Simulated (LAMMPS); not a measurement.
Segregation of V to boundaries in Fe (bcc) at 0 K.

Method: classical force field (static), pair style eam/fs, file VFe_mm.eam.fs (LAMMPS). Negative energies mean that V prefers the boundary to the bulk. Sites that bind only very weakly, as at Σ3 (112), aren't counted as binding sites.

```tsv
boundary	strongest binding	binding sites	boundary energy
Σ11 symmetric tilt [1-10] (332)	-0.22 eV	27 %	1.02 J/m²
Σ17 symmetric tilt [001] (410)	-0.17 eV	30 %	1.09 J/m²
Σ17 symmetric tilt [1-10] (223)	-0.14 eV	32 %	1.11 J/m²
Σ21 symmetric tilt [111] (4-51)	-0.20 eV	27 %	1.10 J/m²
Σ27 symmetric tilt [1-10] (552)	-0.27 eV	40 %	1.32 J/m²
Σ3 symmetric tilt [1-10] (112)	-0.03 eV	0 %	0.260 J/m²
Σ37 symmetric tilt [001] (610)	-0.23 eV	30 %	0.972 J/m²
Σ39 symmetric tilt [111] (5-72)	-0.14 eV	40 %	1.16 J/m²
Σ51 symmetric tilt [1-10] (772)	-0.35 eV	47 %	1.26 J/m²
Σ65 symmetric tilt [001] (810)	-0.25 eV	33 %	0.873 J/m²
Σ89 symmetric tilt [001] (850)	-0.29 eV	25 %	1.15 J/m²
```
